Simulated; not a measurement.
We consider B20 (FeSi-type) MnSi, described by r²SCAN (plane waves, PAW).

Numerical settings: plane-wave cutoff 560 eV, 12×12×12 k mesh, Fermi–Dirac smearing 0.05 eV, spin-polarised with parallel moments, scalar-relativistic PAW data made under PBE.

The cell is scaled about its equilibrium volume:

Shape and atoms are relaxed at each volume.

```json
[
 {"V (Å³/atom)": "11.353", "P (GPa)": "8.33", "moment (μB per cell of 8 atoms)": "7.95"},
 {"V (Å³/atom)": "11.589", "P (GPa)": "3.95", "moment (μB per cell of 8 atoms)": "8.04"},
 {"V (Å³/atom)": "11.826", "P (GPa)": "-0.01", "moment (μB per cell of 8 atoms)": "8.10"},
 {"V (Å³/atom)": "12.063", "P (GPa)": "-3.48", "moment (μB per cell of 8 atoms)": "8.17"},
 {"V (Å³/atom)": "12.299", "P (GPa)": "-6.52", "moment (μB per cell of 8 atoms)": "8.25"}
]
```

Note: the collinear magnetic order is the start's and need not be the measured one.

The program is a first-principles code.
